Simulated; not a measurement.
Several settings converged on SrGe2Ru2 (I4mm, 5 atoms in the cell)

```xyz
5
Lattice="-2.1500 2.1500 5.1413 2.1500 -2.1500 5.1413 2.1500 2.1500 -5.1413" Properties=species:S:1:pos:R:3 pbc="T T T"
Sr     0.0000     0.0000     0.0500
Ge     0.0000     0.0000     6.6033
Ge     0.0000     0.0000     3.6793
Ru     0.0000     2.1500     2.5706
Ru     2.1500     0.0000     2.5706
```

Base method: LDA (PW92), default PAW files made with PBE (plane waves).

Base settings: basis.ecutwfc = 30.9 Ry; kpoints.mp_grid.grid = 8 8 8; hamiltonian.xc = lda; hamiltonian.pseudopotentials = {kind: paw} (the program's default PAW files); scf.occupations.method = fermi_dirac; scf.occupations.width = 0.0073 Ry.

The count of work is k-points × plane waves × bands × iterations; it is no time. 

**The k-point mesh at a smearing width of 0.02 eV**

In this ladder: scf.occupations.width = 0.0015 Ry.

Only quantities that move along the ladder and can be compared are tabulated.

| kpoints.mp_grid.grid | free energy less the last step's (meV/atom) | pressure (GPa) | largest difference of a force vector from the last step's (eV/Å) | count of work / last |
|---|---|---|---|---|
| 4 4 4 | -8.31 | -3.74 | 0.051 | 0.0086 |
| 5 5 5 | -2.67 | -3.83 | 0.003 | 0.014 |
| 6 6 6 | -0.12 | -3.75 | 0.031 | 0.020 |
| 7 7 7 | 0.29 | -3.73 | 0.006 | 0.030 |
| 8 8 8 | 0.54 | -3.78 | 0.012 | 0.044 |
| 12 12 12 | 0.03 | -3.76 | 0.001 | 0.12 |
| 17 17 17 | 0.00 | -3.76 | 0.001 | 0.30 |
| 26 26 26 | 0.00 | -3.76 | 0.000 | 1.0 |

Coarsest kpoints.mp_grid.grid that holds the forces within 0.02 eV/Å of the last step, with all finer ones: 7 7 7, at 0.030 of the last step's count of work; the step before is off by 0.031 eV/Å.

Coarsest kpoints.mp_grid.grid that holds the pressure within 0.05 GPa of the last step, with all finer ones: 6 6 6, at 0.020 of the last step's count of work; the step before is off by 0.07 GPa.

Coarsest kpoints.mp_grid.grid that holds the free energy within 2 meV/atom of the last step, with all finer ones: 6 6 6, at 0.020 of the last step's count of work; the step before is off by 2.7 meV/atom.

**The width of Gaussian smearing**

In this ladder: kpoints.mp_grid.grid = 13 13 13; scf.occupations.method = gaussian.

Narrow widths need finer meshes than wide ones, so the last steps can hold mesh noise.

Only quantities that move along the ladder and can be compared are tabulated; pressure and forces are left out.

| scf.occupations.width | free energy less the last step's (meV/atom) | energy extrapolated to zero width less the last step's (meV/atom) |
|---|---|---|
| 0.0735 Ry | -130.50 | 11.07 |
| 0.0367 Ry | -28.71 | 2.88 |
| 0.022 Ry | -9.18 | 0.73 |
| 0.0147 Ry | -3.77 | 0.14 |
| 0.0073 Ry | -0.73 | -0.03 |
| 0.0037 Ry | 0.00 | 0.00 |

Widest scf.occupations.width that holds the free energy within 5 meV/atom of the last step, with all finer ones: 0.0147 Ry; the step before is off by 9.2 meV/atom.

Widest scf.occupations.width that holds the energy extrapolated to zero width within 1 meV/atom of the last step, with all finer ones: 0.022 Ry; the step before is off by 2.9 meV/atom.

The extrapolation to zero width removes most of the smearing's effect on the energy.

**Shifted k-point meshes**

In this ladder: kpoints.mp_grid.shift = 0.5 0.5 0.5.

Only quantities that move along the ladder and can be compared are tabulated.

```csv
kpoints.mp_grid.grid,free energy less the last step's (meV/atom),pressure (GPa),largest difference of a force vector from the last step's (eV/Å),count of work / last
2 2 2,-16.35,-4.81,0.365,0.010
4 4 4,-6.35,-3.73,0.022,0.038
6 6 6,-0.48,-3.71,0.005,0.097
8 8 8,0.16,-3.71,0.003,0.19
10 10 10,0.03,-3.71,0.000,0.34
13 13 13,-0.02,-3.71,0.000,0.68
15 15 15,0.00,-3.71,0.000,1.0
```

Coarsest kpoints.mp_grid.grid that holds the forces within 0.01 eV/Å of the last step, with all finer ones: 6 6 6, at 0.097 of the last step's count of work; the step before is off by 0.022 eV/Å.

Coarsest kpoints.mp_grid.grid that holds the free energy within 5 meV/atom of the last step, with all finer ones: 6 6 6, at 0.097 of the last step's count of work; the step before is off by 6.4 meV/atom.

Coarsest kpoints.mp_grid.grid that holds the pressure within 0.5 GPa of the last step, with all finer ones: 4 4 4, at 0.038 of the last step's count of work; the step before is off by 1.1 GPa.

On the base run: the starting cell comes from a database of computed structures (which also holds hypothetical and non-ambient phases and stackings), without a prior relaxation at this level. Its lattice was rescaled by up to half a per cent. The Sr atom was moved a little off its site on purpose, which lowers the space group from I4/mmm to I4mm. Spin polarisation is off. In the base run, with a pressure of about -4 GPa the cell is away from its equilibrium volume at this level. The program's pressure includes its estimate of the finite-basis (Pulay) stress.

Left out of this page: 1 run of the series stopped by limits of time or memory; 2 runs of the series outside the window shown, repeating another row's setting, or not comparable.

Keys are those of the program.
